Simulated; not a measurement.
Base system: C (space group P6/mmm, No. 191; a = 2.455 Å, c = 19.997 Å; graphene: one flat sheet per cell, its normal along the Cartesian z axis, with vacuum between the periodic images). Axes: x lies along a and z along c of the hexagonal cell.

All numbers come from plane-wave PAW DFT at the r2SCAN+rVV10 level (unnamed code 500 eV), without spin-orbit coupling.

Base values:

```
Item                             Value
-----------------------------  -------
Pressure                       0.0 GPa
Shortest interatomic distance  1.418 Å
Band gap                          zero
```

Now apply this change: biaxial strain +3.98 %, plane normal [001], relaxed out of plane (Cartesian); in-plane vectors clamped, the third vector and the atoms free.

Q: Estimate the effect on the pressure, shortest interatomic distance and band gap.

A: The pressure (mean of the normal stresses, compression positive) goes from zero to -4.8 GPa; the shortest interatomic distance goes up by 0.056 Å (1.418 Å → 1.474 Å); the band gap stays zero.

The pressure is averaged over the whole cell, vacuum included, so its size depends on the chosen cell height; the stress is in the plane of the sheet. The mesh was chosen for an insulator and is coarse for the gapless case. Whether these cells are dynamically stable was not tested. This is not the structure that C has at room temperature and ambient pressure.
